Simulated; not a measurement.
Consider GaSe in the beta-GaS type structure (space group P6_3/mmc, No. 194; a = 3.7690 Å, c = 15.9597 Å; layered, stacked along the Cartesian z axis). Axes: x lies along a and z along c of the hexagonal cell.

Level of theory: PBE-D3(BJ) (PAW; 420 eV plane waves; scalar-relativistic without spin-orbit coupling).

Strains are applied to the cell and any free atomic positions relax; under biaxial strain the out-of-plane vector relaxes too.

One change was made to it. Results:

```tsv
quantity	base	after
valence-band top at Γ (three highest levels, from the VBM)	0.00, -1.20, -1.20 eV	0.00, -1.28, -1.38 eV
band gap	0.87 eV	0.31 eV
hole mass	0.082 mₑ along c, 1.5 mₑ across (at Γ)	2.2 mₑ along x, 1.1 mₑ along y, 0.045 mₑ along z (at Γ)
```

**Question.** Which change produced these results?
A. uniaxial strain ε_yy = +5.94 %
B. biaxial strain −2.15 %, plane normal [001], relaxed out of plane
C. uniaxial strain ε_yy = +4.11 %
D. biaxial strain +0.69 %, plane normal [001], relaxed out of plane

**Answer.** A, uniaxial strain ε_yy = +5.94 %. For comparison, the band gap in the other runs: biaxial strain −2.15 %, plane normal [001], relaxed out of plane gives 1.22 eV; uniaxial strain ε_yy = +4.11 % gives 0.47 eV; biaxial strain +0.69 %, plane normal [001], relaxed out of plane gives 0.71 eV.

Effective masses come from finite differences of ±0.01 Å⁻¹. Stability against distortions was not tested.
